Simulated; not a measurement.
Consider this model of amorphous Si24O48Cu.

```xyz
73
Lattice="10.3190 0.0000 0.0000 0.0000 10.3190 0.0000 0.0000 0.0000 10.3190" Properties=species:S:1:pos:R:3 pbc="T T T"
Si     4.7556     7.2178     5.0616
Si     7.5332     2.6675     3.4252
Si     4.0095     5.4093     2.4664
Si     5.1409     1.4452     9.9290
Si     1.2663     5.6858     0.9819
Si     6.2527     6.2009     0.3511
Si     6.7926     3.5893     6.1339
Si     1.3343     5.7096     5.9723
Si     9.0275     6.8200    10.1268
Si     9.8747     3.0620     1.3117
Si     2.6367     1.3077     8.3094
Si     3.6109     3.8531     6.7843
Si     7.1109     8.3613     6.2422
Si     3.0371    10.1476     2.6425
Si     8.2917     0.9985     5.7472
Si     0.4061    10.0620     6.8788
Si     2.7459     6.0656     8.5425
Si     8.7953     5.8345     7.0795
Si     1.1747     0.8596     0.5394
Si     9.1532     9.8216     9.4803
Si     5.3279     9.1178     1.1817
Si     1.9263     8.2996     4.8262
Si     4.5218     2.4175     2.4084
Si     5.2329     7.0271     7.9678
O      8.2758     7.2275     6.3733
O      4.5259     6.2768     3.7552
O      9.3702     2.8713    10.1289
O      6.3460     2.1825     9.2433
O      5.1732     5.4159     1.2778
O      1.8480     0.1569     7.4934
O      2.4676     0.0383     1.1519
O      4.9301     6.3672     6.4739
O      2.5651     6.0222     1.9685
O      4.3432     2.2703     0.7927
O      8.6387     3.2144     2.3906
O      6.1107     2.2456     2.7254
O      3.6475     4.7640     8.1390
O      3.6692     1.2262     3.2004
O      0.0656     6.7883     0.7412
O      3.8951     3.8401     2.8963
O      8.1447     1.3302     4.1552
O      5.7612     0.0792     0.4197
O      2.4878     4.5422     5.7591
O      4.0554     0.7708     8.9064
O      6.0261     6.0945     9.0612
O      9.8724     0.9750     6.1927
O      0.5454     1.7874     1.7207
O      1.7513     6.5161     7.3404
O      3.4983     8.2412     5.3060
O      5.9870     7.7798     0.7924
O      9.2098     6.1285     8.6414
O      7.8355     5.9781     0.6210
O      5.1459     3.5986     6.2588
O      1.4324     6.7343     4.6802
O      3.8009     7.3318     8.7332
O      0.1647     9.9918     0.1251
O      8.5145     8.3668     9.9984
O      7.5683     4.7494     6.9838
O      1.9583     5.5821     9.8410
O      4.3571     9.1140     2.4245
O      9.7813     9.3825     8.0029
O      0.7921     8.9554     5.7610
O      2.9320     2.4480     7.2047
O      1.9821     9.2898     3.5130
O      7.1689     3.8095     4.5454
O      6.1580     8.3303     7.6052
O      1.7109     1.7469     9.5843
O      7.6812     9.8441     6.0368
O      0.5517     4.3544     1.5255
O      6.1587     8.0460     4.9240
O     10.0948     5.2582     6.2263
O      7.4303     2.1319     6.5553
Cu     8.1259     1.6073     9.5322
```

Computed with PBE, scalar-relativistic without spin-orbit coupling (plane waves to 420 eV, PAW). In the spin-polarised cell the level spacing at the Fermi energy can part levels of unlike spin.

It comes from a melt-quench run on a machine-learned potential (CHGNet), relaxed afterwards by DFT. O atoms were pushed apart under 1.9 Å during the dynamics, to hinder bonds among them. The hot cell started wider than the set density and was brought back towards it in steps. It is the lowest in DFT energy of 2 quenches. It is a model cell: composition and starting density were chosen by hand, and all elements were melted together. No dispersion term was used. Its density started from a set value of 2.27 and ended at 2.28 g/cm³. Cooling (nominally 400 K/ps over its main leg) ran many orders faster than in experiment, which tends to leave more defects and strain. Values belong to this one cell and scatter from quench to quench. The volume was free in the relaxation, at fixed shape. Stress components on the final sampling reach 1.4 GPa.

Neighbours within Si-Si 2.60 Å, Si-O 1.90 Å, Si-Cu 2.67 Å, O-O 1.58 Å, O-Cu 2.38 Å, Cu-Cu 2.90 Å count as bonded. Two cations that share two anions don't count as bonded, nor two that share one unless they lie closer than Si-Si 2.38 Å, Si-Cu 2.60 Å, Cu-Cu 2.82 Å.

Q: Give the coordination numbers, mean bond lengths and angles.

A: 
| Property | Result |
|---|---|
| Mean coordination of Si by anions | 3.92 (2 with 3, 22 with 4); 1 close contacts or bonds to cations besides |
| Mean coordination of O | 2.00 (48 with 2) |
| Mean coordination of Cu by anions | 2.00 (1 with 2); 1 close contacts or bonds to cations besides |
| Mean Si-O bond | 1.636 Å (spread 0.025 Å, 94 counted) |
| Mean O-Cu bond | 1.882 Å (spread 0.011 Å, 2 counted) |
| Bond angle at Si | mean 109.6°, spread 5.0° |
| Bond angle at O | mean 138.3°, spread 14.0° |

Q: Which atoms depart from the most common coordination of their element?

A: Si21 has 3 (O50 1.54 Å, O42 1.55 Å, O60 1.58 Å). Si20 also has only 3 O neighbours (O56, O57, O61), with Cu73 as its fourth neighbour.

Q: List the pairs of like atoms that count as bonded by the rules above.

A: There are none by these rules.

Q: What Bader charges do the atoms carry, from a run on the zone centre alone?

A: Means (range): Si +3.24 e (+2.35 to +3.29), O -1.63 e (-1.65 to -1.43), Cu +0.65 e (+0.65 to +0.65).
```
atom  charge (e)
----  ----------
Si1        +3.28
Si2        +3.28
Si3        +3.29
Si4        +3.26
Si5        +3.29
Si6        +3.29
Si7        +3.28
Si8        +3.27
Si9        +3.27
Si10       +3.27
Si11       +3.29
Si12       +3.29
Si13       +3.28
Si14       +3.28
Si15       +3.29
Si16       +3.29
Si17       +3.28
Si18       +3.29
Si19       +3.27
Si20       +2.35
Si21       +3.19
Si22       +3.28
Si23       +3.28
Si24       +3.26
O25        -1.64
O26        -1.65
O27        -1.43
O28        -1.45
O29        -1.64
O30        -1.65
O31        -1.64
O32        -1.65
O33        -1.64
O34        -1.65
O35        -1.65
O36        -1.65
O37        -1.64
O38        -1.63
O39        -1.63
O40        -1.63
O41        -1.64
O42        -1.63
O43        -1.63
O44        -1.64
O45        -1.63
O46        -1.64
O47        -1.64
O48        -1.65
O49        -1.64
O50        -1.64
O51        -1.64
O52        -1.62
O53        -1.64
O54        -1.63
O55        -1.64
O56        -1.64
O57        -1.64
O58        -1.64
O59        -1.65
O60        -1.62
O61        -1.64
O62        -1.64
O63        -1.65
O64        -1.63
O65        -1.64
O66        -1.64
O67        -1.65
O68        -1.65
O69        -1.65
O70        -1.64
O71        -1.63
O72        -1.64
Cu73       +0.65
```
